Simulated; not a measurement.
Pt under a change: Pt → Ru

Start from Pt in the fcc (Cu type) structure (space group Fm-3m, No. 225; a = 3.9183 Å).

One thing is altered: Ru takes the place of Pt on all its sites, then cell and atoms are relaxed.

Level of theory: PBEsol (PAW; 420 eV plane waves; scalar-relativistic without spin-orbit coupling). Γ-centred 21×21×21 mesh, Fermi–Dirac width 0.05 eV, for the changed cell.

```
quantity                                  base          changed        shift
-----------------------------  ---------------  ---------------  -----------
volume per atom                       15.04 Å³         13.38 Å³     -1.66 Å³
density                            21.54 g/cm³      12.54 g/cm³  -9.00 g/cm³
lattice parameter a                    3.918 Å          3.769 Å    -0.1496 Å
space group                    Fm-3m (No. 225)  Fm-3m (No. 225)            –
shortest interatomic distance          2.771 Å          2.665 Å     -0.106 Å
band gap                                  zero             zero            –
```

Final structure:

```
Ru
1.0
    0.00000     1.88434     1.88434
    1.88434     0.00000     1.88434
    1.88434     1.88434     0.00000
Ru
1
Direct
  0.00000   0.00000   0.00000
```

Stability against distortions was not tested. All final runs are without spin polarisation. This is not the structure that Ru has at room temperature and ambient pressure.
